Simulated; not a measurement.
Results of PBEsol+SOC (plane waves, PAW) for spinel CdAl2O4.

Settings: plane-wave cutoff 520 eV, 8×8×8 k mesh, Fermi–Dirac smearing 0.01 eV, PAW data made under PBE.

Cell (measured lattice):

```cif
data_Al4Cd2O8
_chemical_formula_sum 'Al4 Cd2 O8'
_space_group_name_H-M_alt 'P 1'
_space_group_IT_number 1
_cell_length_a 5.90788
_cell_length_b 5.90788
_cell_length_c 5.90788
_cell_angle_alpha 60.000
_cell_angle_beta 60.000
_cell_angle_gamma 60.000
loop_
_space_group_symop_operation_xyz
  'x, y, z'
loop_
_atom_site_label
_atom_site_type_symbol
_atom_site_fract_x
_atom_site_fract_y
_atom_site_fract_z
_atom_site_occupancy
Al1 Al 0.62500 0.12500 0.62500 1
Al2 Al 0.12500 0.62500 0.62500 1
Al3 Al 0.62500 0.62500 0.12500 1
Al4 Al 0.62500 0.62500 0.62500 1
Cd1 Cd 0.00000 0.00000 0.00000 1
Cd2 Cd 0.25000 0.25000 0.25000 1
O1 O 0.39487 0.81539 0.39487 1
O2 O 0.43461 0.85513 0.85513 1
O3 O 0.39487 0.39487 0.81539 1
O4 O 0.85513 0.43461 0.85513 1
O5 O 0.39487 0.39487 0.39487 1
O6 O 0.85513 0.85513 0.85513 1
O7 O 0.81539 0.39487 0.39487 1
O8 O 0.85513 0.85513 0.43461 1
```

Problem. Predict the band gap.

Solution. 
* **band gap**: 2.79 eV

Note: cell and atoms aren't relaxed at this level (pressure 1.7 GPa).

Static lattice: no zero-point or thermal effects.

It cost very roughly 5 core-minutes of CPU time.

The program is a code for electronic structure.
